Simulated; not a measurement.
We consider Li3Bi (Fm-3m, No. 225, 4 atoms in the cell; start mp-23222), described by HSE06+SOC (plane waves, PAW).

Settings: plane-wave cutoff 460 eV, 6×6×6 k mesh, Fermi–Dirac smearing 0.01 eV, PAW data made under PBE.

Cell (relaxed with PBEsol):

```
BiLi3
1.0
    0.00000     3.32637     3.32637
    3.32637     0.00000     3.32637
    3.32637     3.32637     0.00000
Li Bi
3 1
Direct
  0.75000   0.75000   0.75000
  0.25000   0.25000   0.25000
  0.50000   0.50000   0.50000
  0.00000   0.00000   0.00000
```

What does this level give for the band gap and smallest direct gap on the k points sampled?


* **band gap**: 0.20 eV (on the SCF k mesh) (indirect)
* **smallest direct gap on the k points sampled**: 1.08 eV

Note: cell and atoms aren't relaxed at this level (pressure 0.2 GPa).

The computed numbers hold no vibrational or temperature effects.

A start named mp-… is a Materials Project structure, which need not be a measured phase.
